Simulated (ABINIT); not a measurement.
Input and output of a self-consistent single point for CrO2 (P4_2/mnm, 6 atoms in the cell) (ABINIT)

Method: PBE, PAW (JTH v2.0 PBE PAW) (plane waves; ABINIT).

The input file:

```
# CrO2, JTH v2.0 PBE PAW
pp_dirpath "./"
pseudos "Cr.GGA_PBE-JTH.xml, O.GGA_PBE-JTH.xml"
acell 4.4532820000 4.4532820000 2.9430290000 Angstrom
rprim
         1.0000000000    0.0000000000    0.0000000000
         0.0000000000    1.0000000000    0.0000000000
         0.0000000000    0.0000000000    1.0000000000
natom 6
ntypat 2
znucl 24 8
typat 1 1 2 2 2 2
xcart
         0.0000000000    0.0000000000    1.4715145000
         2.2266410000    2.2266410000    0.0000000000
         0.8784544073    0.8784544073    0.0000000000
         3.5748275927    3.5748275927    0.0000000000
         1.3481865927    3.1050954073    1.4715145000
         3.1050954073    1.3481865927    1.4715145000
      Angstrom
ecut 30
pawecutdg 60
pawxcdev 0
nsppol 2
spinat
      0 0 3
      0 0 3
      0 0 0
      0 0 0
      0 0 0
      0 0 0
occopt 7
tsmear 0.272 eV
nband 37
kptopt 1
ngkpt 5 5 7
nshiftk 1
shiftk 0 0 0
nstep 100
tolvrs 1.0e-12
prtwf 0
prtden 0
prtvol 1
enunit 2
```

Log, with long lists cut:

```
 Symmetries : space group P4_2/m n m (#136); Bravais tP (primitive tetrag.)

 -outvars: echo values of preprocessed input variables --------
            acell      8.4154833725E+00  8.4154833725E+00  5.5615188111E+00 Bohr
             ecut      3.00000000E+01 Hartree
           enunit           2
              ixc     -101130
         kptrlatt        5    0    0      0    5    0      0    0    7
          kptrlen      3.89306317E+01
            natom           6
            nband          37
            ngfft          45      45      30
          ngfftdg          60      60      40
             nkpt          24
           nspden           2
           nsppol           2
            nstep         100
             nsym          16
           ntypat           2
           occopt           7
        pawecutdg      6.00000000E+01 Hartree
         pawxcdev           0
          spgroup         136
           spinat      0.0000000000E+00  0.0000000000E+00  3.0000000000E+00
                       0.0000000000E+00  0.0000000000E+00  3.0000000000E+00
                       0.0000000000E+00  0.0000000000E+00  0.0000000000E+00
                       0.0000000000E+00  0.0000000000E+00  0.0000000000E+00
                       0.0000000000E+00  0.0000000000E+00  0.0000000000E+00
                       0.0000000000E+00  0.0000000000E+00  0.0000000000E+00
           tolvrs      1.00000000E-12
           tsmear      9.99581651E-03 Hartree
            typat      1  1  2  2  2  2
           useylm           1
             xred      0.0000000000E+00  0.0000000000E+00  5.0000000000E-01
                       5.0000000000E-01  5.0000000000E-01  0.0000000000E+00
                       1.9726000000E-01  1.9726000000E-01  0.0000000000E+00
                       8.0274000000E-01  8.0274000000E-01  0.0000000000E+00
                       3.0274000000E-01  6.9726000000E-01  5.0000000000E-01
                       6.9726000000E-01  3.0274000000E-01  5.0000000000E-01
            znucl       24.00000    8.00000

== DATASET  1 ==================================================================

 Real(R)+Recip(G) space primitive vectors, cartesian coordinates (Bohr,Bohr^-1):
 R(1)=  8.4154834  0.0000000  0.0000000  G(1)=  0.1188286  0.0000000  0.0000000
 R(2)=  0.0000000  8.4154834  0.0000000  G(2)=  0.0000000  0.1188286  0.0000000
 R(3)=  0.0000000  0.0000000  5.5615188  G(3)=  0.0000000  0.0000000  0.1798070
 Unit cell volume ucvol=  3.9386877E+02 bohr^3
 Angles (23,13,12)=  9.00000000E+01  9.00000000E+01  9.00000000E+01 degrees

 Coarse grid specifications (used for wave-functions):

 getcut: wavevector=  0.0000  0.0000  0.0000  ngfft=  45  45  30
         ecut(hartree)=     30.000   => boxcut(ratio)=   2.12055

 Fine grid specifications (used for densities):

 getcut: wavevector=  0.0000  0.0000  0.0000  ngfft=  60  60  40
         ecut(hartree)=     60.000   => boxcut(ratio)=   2.04471

   3.76450178E+03                                ecore*ucvol(ha*bohr**3)

_setup2: Arith. and geom. avg. npw (full set) are    3091.263    3091.247
--- !BeginCycle
solver: {iscf: 17, nstep: 100, nline: 4, wfoptalg: 10, }
tolerances: {tolvrs: 1.00E-12, }
...

     iter   Etot(hartree)     deltaE(h) residm    nres2    magn
 ETOT  1  -239.05598479529    -2.39E+02 2.57E+00 6.18E+02 3.575
 ETOT  2  -242.59687674750    -3.54E+00 8.94E-02 4.17E+03 0.374
 ETOT  3  -239.48198997497     3.11E+00 1.00E-01 5.20E+01 3.900
 ETOT  4  -239.51401256949    -3.20E-02 3.82E-02 1.27E+01 3.992
 ETOT  5  -239.54199268764    -2.80E-02 5.15E-02 3.01E+00 4.000
 ETOT  6  -239.54699128046    -5.00E-03 6.85E-03 1.08E+00 4.000
   [... 13 lines left out ...]
 ETOT 20  -239.54993783316    -7.70E-12 3.74E-04 1.47E-10 4.000
 ETOT 21  -239.54993783316     1.62E-12 4.27E-04 1.90E-11 4.000
 ETOT 22  -239.54993783316    -1.31E-12 2.61E-04 2.75E-11 4.000
 ETOT 23  -239.54993783316     7.39E-13 4.15E-04 1.15E-12 4.000
 ETOT 24  -239.54993783316    -2.67E-12 2.26E-04 1.87E-13 4.000
 At SCF step   24       nres2   =  1.87E-13 < tolvrs=  1.00E-12 =>converged.

 Cartesian components of stress tensor (hartree/bohr^3)
  sigma(1 1)=  9.08962788E-05  sigma(3 2)=  0.00000000E+00
  sigma(2 2)=  9.08962788E-05  sigma(3 1)=  0.00000000E+00
  sigma(3 3)=  1.62996182E-04  sigma(2 1)=  0.00000000E+00

 Integrated electronic and magnetization densities in atomic spheres:
 Radius=ratsph(iatom), smearing ratsm=  0.0000. Diff(up-dn)=approximate z local magnetic moment.
 Atom    Radius    up_density   dn_density  Total(up+dn)  Diff(up-dn)
    1   2.10818     7.036094     5.015000     12.051094     2.021093
    2   2.10818     7.036094     5.015000     12.051094     2.021093
    3   1.41465     2.245854     2.315624      4.561478    -0.069769
    4   1.41465     2.245854     2.315624      4.561478    -0.069769
    5   1.41465     2.245854     2.315624      4.561478    -0.069769
    6   1.41465     2.245854     2.315624      4.561478    -0.069769
  Sum:             23.055605    19.292495     42.348100     3.763109
 Total magnetization (from the atomic spheres):             3.763109
 Total magnetization (exact up - dn):                       4.000005

 ----iterations are completed or convergence reached----

 reduced coordinates (array xred) for    6 atoms
       0.000000000000      0.000000000000      0.500000000000
       0.500000000000      0.500000000000      0.000000000000
       0.197259999996      0.197259999996      0.000000000000
       0.802740000004      0.802740000004      0.000000000000
       0.302740000004      0.697259999996      0.500000000000
       0.697259999996      0.302740000004      0.500000000000
 cartesian forces (eV/Angstrom) at end:
    1     -0.00000000000000    -0.00000000000000    -0.00000000000000
    2     -0.00000000000000    -0.00000000000000    -0.00000000000000
    3     -0.08593977168195    -0.08593977168195    -0.00000000000000
    4      0.08593977168195     0.08593977168195    -0.00000000000000
    5      0.08593977168195    -0.08593977168195    -0.00000000000000
    6     -0.08593977168195     0.08593977168195    -0.00000000000000
   [... lines left out ...]
 Fermi (or HOMO) energy (hartree) =   0.20731   Average Vxc (hartree)=  -0.42373
 Fermi (or HOMO) energy (eV) =   5.64129   Average Vxc (eV)= -11.53041
   [... lines left out ...]
 kpt#   1, nband= 37, wtk=  0.00571, kpt=  0.0000  0.0000  0.0000 (reduced coord)
 -65.64523  -65.63946  -37.22282  -37.22282  -36.88906  -36.88906  -36.69495  -36.67977
 -14.08286  -12.41642  -11.99224  -11.99224   -1.48653   -0.66782   -0.35565    0.82446
   0.82446    1.85434    1.85434    2.27593    3.94730    4.29979    4.29979    4.73099
   6.58927    6.60964    6.84878    6.84878    6.89185    8.14820    8.56732   10.26174
  10.26174   11.40738   13.15289   16.78280   16.78280
 prteigrs : prtvol=0 or 1, do not print more k-points.

--- !EnergyTerms
comment             : Components of total free energy in Hartree
kinetic             :  6.13561855622178E+01
hartree             :  5.96484027102263E+01
xc                  : -2.12391920852735E+01
Ewald energy        : -1.64462753658277E+02
psp_core            :  9.55775653998637E+00
local_psp           : -1.77132000942406E+02
spherical_terms     : -7.27608012178173E+00
internal            : -2.39547681995308E+02
'-kT*entropy'       : -2.25636372827942E-03
total_energy        : -2.39549938359036E+02
total_energy_eV     : -6.51848532632708E+03
...

-Cartesian components of stress tensor (GPa)         [Pressure= -3.3813E+00 GPa]
- sigma(1 1)=  2.67426040E+00  sigma(3 2)=  0.00000000E+00
- sigma(2 2)=  2.67426040E+00  sigma(3 1)=  0.00000000E+00
- sigma(3 3)=  4.79551244E+00  sigma(2 1)=  0.00000000E+00

 Calculation completed.
```

The run converged in 24 iterations. The eigenvalues shown at Γ are those of the minority spin (down), which has a gap around the Fermi energy; the majority spin's are among the lines left out.

The starting cell comes from a database of computed structures (which also holds hypothetical and non-ambient phases and stackings), without a prior relaxation at this level. Its lattice was rescaled by a random factor within 2.5 % of one. The magnetic order is the one reached from the typed start; others were not searched systematically. With a pressure of about -3 GPa the cell is away from its equilibrium volume at this level.

Cost on one core of a shared machine: roughly 17 min.
